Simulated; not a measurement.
# By hand: energy of one form of CsCl over another

Subject: the energy of one form of CsCl over another. The value is E(A) − E(B), in meV per atom.

A: CsCl (CsCl type, Pm-3m), 2 atoms in the cell. Conventional cell: a = b = c = 4.2029 Å, α = β = γ = 90.00°.

B: CsCl (rock salt, Fm-3m), 2 atoms in the cell; this is a cell whose start was taken from, or built on, an entry of a structure database, and that this text hasn't matched to a measured one.
```
CELL_PARAMETERS angstrom
      0.00000     3.53745     3.53745
      3.53745     0.00000     3.53745
      3.53745     3.53745     0.00000
ATOMIC_POSITIONS crystal
  Cs 0.00000 0.00000 0.00000
  Cl 0.50000 0.50000 0.50000
```

Method: PAW, neutral cells at 0 K with nuclei at rest, on structures from PBE. The program runs with its default PAW set. Other levels take these structures. The lattices are those relaxed with PBE, so at other levels the solids can be strained, which adds to the spread. A dispersion term (D3(BJ), or D4 for r2SCAN) was computed beside these levels and is taken off wherever the name lacks it. The runs are scalar-relativistic, without spin-orbit coupling.

Total energies of the cells in eV, at zero smearing width. They compare only within one column; the weights balance every element.

```csv
cell,atoms,weight,PBE,PBE+D3(BJ)
A: CsCl (CsCl type),2,+1,-6754.13401,-6754.52735
B: CsCl (rock salt),2,−1,-6754.22925,-6754.54810
```

PBE: (-6754.13401) − (-6754.22925) = 0.095 eV; dividing by 2 atoms gives 48 meV/atom.

PBE+D3(BJ): (-6754.52735) − (-6754.54810) = 0.021 eV; dividing by 2 atoms gives 10 meV/atom.

What follows from the PBE value: Against the thermal energy at 300 K, k_BT = 25.9 meV, the difference of 47.6 meV per atom is 1.8 k_BT. To turn the order at 1000 K, where k_BT = 86.2 meV, the higher one would need 0.55 k_B per atom more entropy. This is PBE's order, not nature's: real CsCl takes the CsCl type at room temperature and turns to rock salt only on heating. Both levels here wrongly put rock salt lower, PBE+D3(BJ) by less.
